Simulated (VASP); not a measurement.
## K2S: stress against strain

K2S (antifluorite, Fm-3m, 34.589 Å³/atom and stress up to 0.06 GPa in the relaxed cell, cube axes along x, y and z) under an equal strain ε along x and y, with z held. PBE in VASP (plane waves, PAW), 480 eV, 8×8×8 Γ-centred mesh, Gaussian smearing 0.05 eV; ions are relaxed, or left where forces stay under 0.02 eV/Å, within the symmetry of each cell. Stress is positive for a compressed cell.

Here s stands for strain and y for stress xx.

| strain (%) | stress xx (GPa) |
|---|---|
| -3.00 | ? |
| -1.50 | 0.77 |
| -1.00 | 0.53 |
| -0.50 | 0.29 |
| 0.00 | 0.06 |
| 0.50 | -0.17 |
| 1.00 | -0.38 |
| 1.50 | -0.58 |

Q: Using a straight line, estimate the missing y at s = -3.00 from the other rows, showing the fit.

A: Means: s 0, y 0.074. About the means, the sum of products is -3.1650 and the sum of squares of s is 7.0000; the slope is their ratio. Least squares gives y = 0.074 - 0.4521·s. Residuals (row less fit): 0.018, 0.004, -0.010, -0.014, -0.018, -0.002, 0.024; standard error 0.018 (degrees of freedom: 5). The slope gives the elastic constants C11 + C12 = 45.2 ± 0.7 GPa (± standard error of the fit, which holds the terms cut off). At the withheld row, y = 0.074 - 0.4521 × (-3.0) = 1.430 GPa. The calculation gives 1.58 GPa, 0.150 GPa above the prediction (6.9 % of the range of y in the table). The row lies outside the fitted rows, so this is an extrapolation. From the scatter of the fitted rows alone, a prediction at this place has a standard error of 0.027 GPa, so the miss is 5.6 times that.

A polynomial of degree 2 through the 12 other runs of the series gives 1.57 there, so most of the miss is curvature that the fit leaves out. Rows are the converged runs of the series near zero and its far end, less any whose ions stayed unrelaxed beside relaxed ones; series whose fitted rows scatter by over a few per cent of the range, as at a crossing or softening among them, aren't shown in this form. Most that stay on the fit to the last digits aren't either.
